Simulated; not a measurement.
The starting structures come from a database of crystals and need not be the phases stable at ambient conditions.

By PBEsol, the system below comes out a metal.

Open channels of CrC (Fm-3m, rock salt, not sure to be the ambient phase, 2 atoms a cell, 8.7 Å³ an atom, -13 GPa at this level) against energy

These are PBEsol (plane waves, PAW) values and carry that method's errors.

Direction: normal of (110); mesh across the current 32×22; rigid bands, no spin-orbit coupling. The ferromagnetic order is imposed.

```csv
E − E_F (eV),"G/A, both spins (10¹⁵ S/m²)"
-1.4,0.53
-1.2,0.68
-1.0,…
-0.8,0.96
-0.6,1.1
-0.4,1.3
-0.2,1.2
0.0,1.3
0.2,1.0
0.4,…
0.6,…
0.8,1.2
1.0,1.4
1.2,…
1.4,1.3
```

Some entries are withheld; supply them.


- -1.0, G/A, both spins (10¹⁵ S/m²): 0.82
- 0.4, G/A, both spins (10¹⁵ S/m²): 0.82
- 0.6, G/A, both spins (10¹⁵ S/m²): 0.99
- 1.2, G/A, both spins (10¹⁵ S/m²): 1.8
